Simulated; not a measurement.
A periodic model of amorphous Zr41O84 on silicon (001): The first 56 atoms are the crystal; the cell repeats, so the film has two interfaces. The lateral cell is the crystal's; the film's thickness and make-up were set by hand, and it can trade atoms with the crystal's faces.

The film was packed at random, melted and quenched by ab initio MD while the crystal's atoms were held, annealed with the faces free, and all was then relaxed with DFT. The hot cell started wider than the set density and was brought back towards it in steps. It is a model cell: composition and starting density were chosen by hand. No dispersion term was used.

All values below come from PBE, scalar-relativistic without spin-orbit coupling (plane waves to 420 eV, PAW). Sampling: the zone centre alone; Fermi-Dirac width 0.05 eV; no spin polarisation. On the 2D mesh stress components reach 1.4 GPa and force components 0.13 eV/Å. The crystal spans z = 0.1 to 8.6 Å (c = 23.8 Å).

Cooling (nominally 510 K/ps over its main leg) ran many orders faster than in experiment, which tends to leave more defects and strain. Values belong to this one cell and scatter from quench to quench.

log10 of the states by slice (weights in the atoms' Voronoi cells, binned by the atoms' height, so slices without atoms are blank; states per eV and 1 Å slice, plus 0.01; Gaussian width 0.15 eV), x = z in Å, y = E - EF in eV:

```
|887688678798898797898966|
|887688578698898797898966|
|777577578698798797887966|
|777577577697797697887956|
|776577577697686586777955|
|777577577586675464666845|
|776466466475464232345744|
|554254245264342110133623|
|222133245274352110000200|
|333244346364453120000201|
|665466667574453120002423|
|666477678575352010003524|
|776467678575231000114535|
|787688688575331000114545|
|788688678564221000114545|
|888688688563221000114655|
|787678678563221000114555|
|787678678664321021314556|
|787688677554334264625556|
|788688677654566487847556|
|787577577666677688968667|
|788688578778889799989778|
|788688578888899899989888|
|788688577888999899989887|
```
Scale: ten equal steps from -1.915 (start of '0') to 1.196 (end of '9'), in the order '0123456789'; x runs from 0.496 to 23.3, y from -4.00 (bottom) to 1.75 (top).

The cell's highest filled and lowest empty level lie 0.4 eV apart at the zone centre. Just below EF the map is brightest at the interface near z = 10 Å, so interface states narrow this spacing; no band offsets are read from this model.
